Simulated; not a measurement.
Three (110) junctions of the zinc blende or diamond type, all on the lattice of GaAs.

Plane-wave PAW runs of the program at 420 eV without spin–orbit coupling: superlattices relaxed at PBE give the line-up of the potential, and HSE06 the edges of the strained bulks, on coarser meshes and at the points of PBE's edges. Conduction edges are the lowest valleys, and lattices are PBE's, which mostly lie over measured ones. Materials are held in the type named, stable or not, and perovskites are cubic and untilted by symmetry.

| junction | valence offset (eV) | conduction offset (eV) |
|---|---|---|
| GaAs less BeTe | +0.35 | -1.29 |
| ZnSe less GaAs | -0.98 | +0.26 |

Q: What does the direct junction give for ZnSe less BeTe, and how well does transitivity hold?

A: Valence -0.81 eV and conduction -1.21 eV. The two steps sum to -0.63 eV for the valence edge, so the direct junction departs by -0.18 eV. The bulk edges cancel in the sum, so the departure lies in the three line-ups (interface dipoles, layer thickness, mesh).
